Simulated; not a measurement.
A geometry from early in the relaxation of the (100) surface of rock-salt TiN, Nb on all Ti sites of the second plane (bottom of the slab: a bare face, its two planes held).

```
CELL_PARAMETERS angstrom
      3.00301     0.00000     0.00000
      0.00000     3.00301     0.00000
      0.00000     0.00000    27.00000
ATOMIC_POSITIONS crystal
  N  0.00000 0.00000 0.30250
  Ti 0.50000 0.50000 0.30250
  N  0.50000 0.50000 0.38114
  Ti 0.00000 0.00000 0.38114
  N  0.00000 0.00000 0.45979
  Ti 0.50000 0.50000 0.45979
  N  0.50000 0.50000 0.53843
  Ti 0.00000 0.00000 0.53843
  N  0.00000 0.00000 0.61797
  Nb 0.50000 0.50000 0.61797
  N  0.50000 0.50000 0.69750
  Ti 0.00000 0.00000 0.69750
```

Slab: 12 atoms, 10.7 Å thick at the start with caps and adatoms (thin: gaps and levels are the slab's own); k 12x12x1, smearing 0.1 eV, dipole-corrected; one frame; start symmetry kept, larger cells not searched; no spin, no spin-orbit, no U.

Problem. Which of the free atoms feel forces over three tenths of the largest in PBE, and what are they? Held atoms (counted from 1): 1, 2, 3, 4.

Solution. 

```csv
atom,Fx (eV/Å),Fy,Fz
N11,0.00,0.00,1.81
Ti12,0.00,0.00,-1.67
N9,0.00,0.00,0.76
N7,0.00,0.00,-0.71
```
